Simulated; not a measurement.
Band offset of Si/GaP (001) on Si by the potential line-up, from a (001) superlattice of 6 double layers of Si and 6 of GaP (both in the zinc blende type), in-plane lattice that of Si; at each interface one plane holds the two anions half and half, in a c2x2 pattern; the cell holds P24Si48Ga24. Offsets are the edge of GaP less that of Si.

Values marked by level come from PBE (plane waves to 420 eV, PAW); HSE06 (plane waves to 420 eV, PAW). Geometries and values that name no level are of the first. Spin–orbit coupling is left out; PBE gaps are too small against experiment. Its k-point mesh 3×3×1, Fermi–Dirac width 0.01 eV. HSE06 ran on meshes of its own (5×5×4); its edges and gaps are taken over the mesh and over extra points off it, mostly where PBE has its edges.

```csv
quantity (eV),Si,GaP
valence edge over the bulk's mean potential (HSE06),4.333,3.011
conduction edge over the same (HSE06),5.494,5.258
```

In the superlattice the mean electrostatic potential energy in GaP lies +1.272 eV against that in Si (PBE).

**Question.** Work out the offsets.

**Answer.** Valence: 3.011 − (4.333) + (+1.272) = -0.050 eV. Conduction: 5.258 − (5.494) + (+1.272) = +1.036 eV.
